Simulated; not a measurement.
Take Sr$_{3}$SbN in the anti-perovskite structure (space group Pm-3m, No. 221; a = 5.131 Å; a cell from a computed database, its experimental status unchecked) as the base. Axes: x, y, z lie along the cube axes.

Levels (PAW): PBEsol (420 eV, without spin-orbit coupling); HSE06 (420 eV, no spin-orbit coupling).

Its gap is 0.18 eV with PBEsol and 0.92 eV with HSE06.

One thing is altered: compressive biaxial strain of 0.96 % in the plane normal to [001], as in epitaxy on a mismatched substrate; the out-of-plane cell vector and the atoms relax.

With PBEsol the gap becomes 0.10 eV.

Q: If the HSE06 correction stayed the same, what would the HSE06 gap be, and what does the HSE06 run give?

A: A rigid correction of +0.74 eV gives 0.84 eV. The HSE06 run gives 0.85 eV, so the two effects roughly add.

Single points use the geometry relaxed with PBEsol. Spin-orbit coupling, missing from the scalar runs, can matter with Sb. No phonon test of stability was made. A zero or small gap of Sr3SbN can be the functional's error rather than a property of the material.
